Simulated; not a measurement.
# SnO, response to strain

Start from SnO (space group P4/nmm, No. 129; layered, stacked along the Cartesian z axis).

```
SnO
1.0
    3.83709     0.00000     0.00000
    0.00000     3.83709     0.00000
    0.00000     0.00000     4.75881
Sn O
2 2
Cartesian
  1.91855   0.00000   3.60037
  0.00000   1.91855   1.15845
  1.91855   1.91855   0.00000
  0.00000   0.00000   0.00000
```

Cartesian axes are those of the cell as printed.

Strains are applied to the cell and any free atomic positions relax.

Computed with PBE-D3(BJ) (plane waves to 420 eV, PAW, no spin-orbit coupling).

Notes on the quantities. energy relative to the base: free energy F; pressure: mean of the normal stresses, compression positive.

```json
[
 {"change": "base", "volume per atom": "17.52 Å³", "energy relative to the base": "0 meV/atom", "pressure": "0.0 GPa", "largest internal atomic displacement": "–"},
 {"change": "tensor shear ε_xz = +2.00 %", "volume per atom": "17.51 Å³", "energy relative to the base": "+2.5 meV/atom", "pressure": "0.1 GPa", "largest internal atomic displacement": "0.035 Å"},
 {"change": "tensor shear ε_xz = +1.00 %", "volume per atom": "17.51 Å³", "energy relative to the base": "+0.6 meV/atom", "pressure": "0.0 GPa", "largest internal atomic displacement": "0.018 Å"},
 {"change": "tensor shear ε_xz = +1.67 %", "volume per atom": "17.51 Å³", "energy relative to the base": "+1.8 meV/atom", "pressure": "0.1 GPa", "largest internal atomic displacement": "0.029 Å"},
 {"change": "tensor shear ε_xz = +0.67 %", "volume per atom": "17.52 Å³", "energy relative to the base": "+0.3 meV/atom", "pressure": "0.0 GPa", "largest internal atomic displacement": "0.012 Å"},
 {"change": "tensor shear ε_xz = +0.33 %", "volume per atom": "17.52 Å³", "energy relative to the base": "+0.1 meV/atom", "pressure": "0.0 GPa", "largest internal atomic displacement": "–"},
 {"change": "tensor shear ε_xz = +1.33 %", "volume per atom": "17.51 Å³", "energy relative to the base": "+1.1 meV/atom", "pressure": "0.0 GPa", "largest internal atomic displacement": "0.024 Å"}
]
```

Stability against distortions was not tested. The final runs are not spin-polarised.

The program is an electronic-structure code.
